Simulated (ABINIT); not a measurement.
ABINIT is run on NaBr (Cm, 2 atoms in the cell), and the run fails. The aim is a self-consistent single point with DFT, revPBE, plane waves, norm-conserving pseudopotentials (PseudoDojo nc-sr-05 PBE standard, files made for PBE).

Cell that was meant: a = 4.1883 Å, b = 4.1883 Å, c = 4.1883 Å, α = 60.00°, β = 60.00°, γ = 60.00°.

Part of the input:

```
natom 2
ntypat 2
znucl 11 35
typat 1
xred
         0.0016600000    0.0016990000    0.0030350000
         0.4983400000    0.4983010000    0.4969650000
```

The program printed (abridged):

```
 ++++++++++++++++++++++++++++++++++++++++++++++++++++++++++++++++++++++++++++++

 Netcdf library supports MPI-IO
-instrng: 30 lines of input have been read from file run.abi

 For atom type 1, psp file is ./Na.upf
 For atom type 2, psp file is ./Br.upf

 inpspheads: deduce mpsang = 3, n1xccc = 2501.

=======================================================
 invars1m : enter jdtset= 0

--- !WARNING
src_file: m_parser.F90
src_line: 353
message: |
    Attempted to read ndig: 4 integer digits
    from string(1:ndig)= `XRED` to initialize an integer variable
    iomsg: Bad integer for item 1 in list input
...

--- !ERROR
src_file: m_parser.F90
src_line: 2071
mpi_rank: 0
message: |
    An error occurred reading data for keyword ` TYPAT`,
    looking for 2 elements.
    There is a problem with the input string:
     XRED 0.0016600000 0.0016990000 0.0030350000 0.4983400000 0.4983010000 0.4969650000 ECUT 44 IXC 14 OCCOPT 1 NBAND 10 KPTOPT 1 NGKPT 5 5 5 NSHIFTK 1 SHIFTK 0 0 0 NSTEP 50 TOLVRS 1.0E-11 DIEMAC 12 PRTWF 0 PRTDEN 0 PRTVOL 1 ENUNIT 2
    Maybe a disagreement between the declared dimension of the array,
    and the number of items provided.
    Action: correct your input file and especially the keyword:  TYPAT
...

 abinit_abort: decision taken to exit. Check above messages for more info
Abort(13) on node 0 (rank 0 in comm 0): application called MPI_Abort(MPI_COMM_WORLD, 13) - process 0

--- !ERROR
src_file: m_parser.F90
src_line: 2071
mpi_rank: 0
message: |
    An error occurred reading data for keyword ` TYPAT`,
    looking for 2 elements.
    There is a problem with the input string:
     XRED 0.0016600000 0.0016990000 0.0030350000 0.4983400000 0.4983010000 0.4969650000 ECUT 44 IXC 14 OCCOPT 1 NBAND 10 KPTOPT 1 NGKPT 5 5 5 NSHIFTK 1 SHIFTK 0 0 0 NSTEP 50 TOLVRS 1.0E-11 DIEMAC 12 PRTWF 0 PRTDEN 0 PRTVOL 1 ENUNIT 2
    Maybe a disagreement between the declared dimension of the array,
    and the number of items provided.
    Action: correct your input file and especially the keyword:  TYPAT
...
```

Question: Read the log: what does the program object to, and what is the fix?

Answer: The fault is a list of atom types shorter than the atom count. Every atom needs a type. To fix it, complete the list. The program stopped before any SCF iteration.

An input that runs soundly differs in these lines (not the only fix; some lines may just follow from the change or write a value another way):
```diff
-typat 1
+typat 1 2
```

With that input, the run converged in 12 iterations: free energy E − TS -1676.52 eV; top of the valence band (on the code's own zero) 0.05 eV; gap on the k-point mesh 4.48 eV; pressure 2.65 GPa; largest force (vector length) 0.069 eV/Å (DFT, revPBE, plane waves, norm-conserving pseudopotentials (PseudoDojo nc-sr-05 PBE standard, files made for PBE)).

On the sound input: the starting cell comes from a database of computed structures (which also holds hypothetical and non-ambient phases and stackings), without a prior relaxation at this level. Its atoms were displaced at random from the sites of space group no. 225. The potentials were made for another functional than the one used.
